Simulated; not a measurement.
A structure of (Ga,In)2O3 alloy cell Ga7InO12 (corundum start) off equilibrium:

```
CELL_PARAMETERS angstrom
      2.56330    -4.44198     0.00062
      2.56319     1.47995     4.58404
     -5.13503    -2.96683     4.59110
ATOMIC_POSITIONS crystal
  Ga 0.99810 0.28392 0.14292
  In 0.50057 0.77594 0.63720
  Ga 0.00148 0.70954 0.86330
  Ga 0.49826 0.22059 0.35231
  Ga 0.00193 0.70917 0.34714
  Ga 0.49767 0.20839 0.86205
  Ga 0.99654 0.28842 0.64350
  Ga 0.50309 0.79164 0.14513
  O  0.84431 0.34593 0.39915
  O  0.34420 0.85426 0.91027
  O  0.11931 0.64521 0.59538
  O  0.65170 0.15521 0.09775
  O  0.81472 0.99873 0.75639
  O  0.30269 0.50570 0.25095
  O  0.19879 0.00439 0.25199
  O  0.70896 0.47659 0.76249
  O  0.34786 0.16645 0.59663
  O  0.84878 0.64922 0.09823
  O  0.66121 0.85588 0.38101
  O  0.15985 0.35481 0.90621
```

Computed with PBE (plane waves to 420 eV, PAW). No spin–orbit coupling. Its k-point mesh 5×4×3, Fermi–Dirac width 0.01 eV.

Task: What forces act on the atoms (eV/Å, in the order given), and what is the pressure?

Result: 
| atom | Fx | Fy | Fz |
|---|---|---|---|
| Ga1 | 0.001 | -0.009 | 0.004 |
| In2 | 0.020 | -0.012 | 0.071 |
| Ga3 | 0.108 | 0.041 | -0.084 |
| Ga4 | -0.089 | -0.018 | -0.110 |
| Ga5 | -0.036 | 0.017 | 0.071 |
| Ga6 | 0.030 | 0.004 | -0.134 |
| Ga7 | -0.031 | -0.015 | -0.052 |
| Ga8 | 0.012 | 0.013 | -0.016 |
| O9 | 0.022 | 0.000 | 0.057 |
| O10 | 0.021 | 0.021 | -0.055 |
| O11 | 0.102 | -0.102 | 0.079 |
| O12 | -0.028 | -0.035 | 0.032 |
| O13 | -0.037 | -0.029 | -0.047 |
| O14 | 0.034 | 0.024 | 0.024 |
| O15 | -0.011 | 0.013 | -0.026 |
| O16 | 0.087 | 0.111 | 0.109 |
| O17 | 0.032 | 0.006 | -0.026 |
| O18 | -0.022 | 0.000 | 0.006 |
| O19 | -0.160 | -0.036 | 0.095 |
| O20 | -0.055 | 0.004 | -0.001 |

Pressure: -0.23 GPa.
